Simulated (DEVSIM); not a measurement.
Device: abrupt GaP p-n junction, at 250 K.

```
layer (left to right)  material  thickness (μm)  Nd (cm⁻³)  Na (cm⁻³)  τn (s)  τp (s)
---------------------  --------  --------------  ---------  ---------  ------  ------
1                           GaP            3.50          -     3.6e16  1.4e-7  1.4e-7
2                           GaP            1.60     1.8e16          -  1.4e-7  1.4e-7
```

Left contact: ohmic. Right contact: ohmic. Voltage is applied to the left contact. Recombination: SRH at mid-gap, Auger. Mobility is μmin + (μ − μmin)/(1 + (N/Nref)^α).

This is a model device: material constants are rounded textbook-type values typed into the input, and sizes, dopings and lifetimes were drawn at random. Values at 300 K; Nc and Nv go as T^1.5, mobilities as T to minus their exponent, the gap by Varshni's rule with the affinity fixed.

```tsv
parameter	GaP
gap (eV)	2.26
affinity (eV)	3.8
permittivity	11.1
Nc (cm⁻³)	1.8e19
Nv (cm⁻³)	1.9e19
μn (cm²/Vs)	250
μp (cm²/Vs)	150
μn,min	10
μp,min	10
Nref,n	4.4e18
Nref,p	1e18
αn	0.8
αp	0.85
T exponent of μn	1.6
T exponent of μp	1.98
Cn (cm⁶/s)	1e-30
Cp (cm⁶/s)	1e-30
Varshni α (eV/K)	0.00058
Varshni β (K)	372
```

Model (solved in DEVSIM): 1D drift-diffusion, Boltzmann statistics, complete ionisation; no tunnelling, impact ionisation, image-force lowering or self-heating.

Question: Tabulate band edges, carrier densities and field at zero bias.

Answer: Energies count from the Fermi level of the right contact; mesh points crowd at the junctions.

```tsv
x (μm)	Ec (eV)	Ev (eV)	n (cm⁻³)	p (cm⁻³)	field (V/cm)
0.000	2.150	-0.129	< 1e2	3.6e16	≈ 0
0.02392	2.150	-0.129	< 1e2	3.6e16	≈ 0
0.07133	2.150	-0.129	< 1e2	3.6e16	≈ 0
0.1653	2.150	-0.129	< 1e2	3.6e16	≈ 0
0.4543	2.150	-0.129	< 1e2	3.6e16	≈ 0
0.9245	2.150	-0.129	< 1e2	3.6e16	≈ 0
1.820	2.150	-0.129	< 1e2	3.6e16	≈ 0
2.849	2.150	-0.129	< 1e2	3.6e16	≈ 0
3.184	2.150	-0.129	< 1e2	3.6e16	≈ 0
3.353	2.136	-0.143	< 1e2	1.9e16	-6800
3.438	1.905	-0.374	< 1e2	4.1e11	-51000
3.490	1.556	-0.723	< 1e2	39000	-82000
3.509	1.392	-0.887	< 1e2	< 1e2	-85000
3.542	1.131	-1.149	< 1e2	< 1e2	-75000
3.634	0.560	-1.720	7.2e7	< 1e2	-48000
3.787	0.162	-2.118	7.5e15	< 1e2	-6100
4.086	0.143	-2.136	1.8e16	< 1e2	≈ 0
4.547	0.143	-2.136	1.8e16	< 1e2	≈ 0
4.892	0.143	-2.136	1.8e16	< 1e2	≈ 0
5.006	0.143	-2.136	1.8e16	< 1e2	≈ 0
5.064	0.143	-2.136	1.8e16	< 1e2	≈ 0
5.100	0.143	-2.136	1.8e16	< 1e2	≈ 0
```
